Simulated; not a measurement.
Take TiS2 in the CdI2 type structure (space group P-3m1, No. 164; a = 3.410 Å, c = 5.742 Å; layered, stacked along the Cartesian z axis) as the base.

Modification: Zr takes the place of Ti on all its sites; the structure is relaxed again.

Levels (PAW, earlier PAW set): r2SCAN+rVV10 (500 eV, no spin-orbit coupling); HSE06 (420 eV, no SOC).

The geometry is relaxed with r2SCAN+rVV10.

r2SCAN+rVV10 band gap: 1.16 eV

Problem. What does HSE06 give at this geometry for the band gap?

Solution. The band gap rises by 0.503 eV, from 1.16 eV to 1.67 eV.

Single points use the geometry relaxed with r2SCAN+rVV10. HSE06 gaps are upper bounds (no full band path). Stability against distortions was not tested. All final runs are without spin polarisation.
